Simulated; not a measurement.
Base system: PbTiO3 (space group P4mm, No. 99; a = 3.860 Å, c = 4.260 Å). Axes: x, y, z lie along a, b, c of the conventional cell.

The values are results of PBEsol, without spin-orbit coupling, not measurements.

For the base:

```
Property                                Result
-----------------------------  ---------------
Width of the top valence band          1.52 eV
Gap character                  indirect, X → Z
```

One thing is altered: uniaxial stress, 2 GPa compression along z, with the cell and atoms free to relax against it.

**Question.** Predict the new width of the top valence band.

**Answer.** The width of the top valence band shrinks by 0.069 eV to 1.46 eV.

**Question.** How does this affect the strain response?

**Answer.** The strain response (xx, yy, zz) amounts to (+1.25, +1.25, −5.64) %.

**Question.** Estimate the effect on the gap character.

**Answer.** The gap character goes from indirect, X → Z to indirect, X → Γ.

**Question.** What does the calculation give for the hole mass after the change?

**Answer.** The hole mass comes out as 0.73 mₑ along x, 0.25 mₑ along y, 0.86 mₑ along z (at X).

Spin-orbit coupling, missing from the scalar runs, can matter with Pb. Effective masses come from finite differences of ±0.01 Å⁻¹. Stability under load was not tested beyond the relaxation. All final runs are without spin polarisation.
